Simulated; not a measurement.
Consider AlN in the wurtzite structure (space group P6_3mc, No. 186; a = 3.114 Å, c = 4.984 Å).

Levels (PAW): PBEsol (420 eV, no SOC); HSE06 (420 eV, no spin-orbit coupling).

The geometry is relaxed with PBEsol.

```
Property          Result
---------------  -------
PBEsol band gap  4.09 eV
```

With HSE06 at the same geometry, the band gap goes up by 1.441 eV to 5.54 eV.

Single points use the geometry relaxed with PBEsol. No phonon test of stability was made.
